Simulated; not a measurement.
One structure in several materials: [001] wire, 2 by 4 atomic columns, bare {100} faces. Model cells with vacuum, each cut from its own PBE crystal and relaxed in the symmetry of the start. Spin was allowed only where a name says so.

Candidates: NaCl (rock salt); LiF (rock salt); MgO (rock salt); NaF (rock salt). No spin-orbit coupling. Gaps run from the highest filled to the lowest empty level of the whole cell. In these wires that empty level lies near the vacuum level and spreads into the vacuum, so the gap isn't one between states of the solid and shifts somewhat with the cell's width.

### Question
Put the candidates in order of gap, lowest first, for PBE.

### Answer
MgO (rock salt) (3.5 eV), NaCl (rock salt) (5.2 eV), NaF (rock salt) (5.6 eV), LiF (rock salt) (6.9 eV)
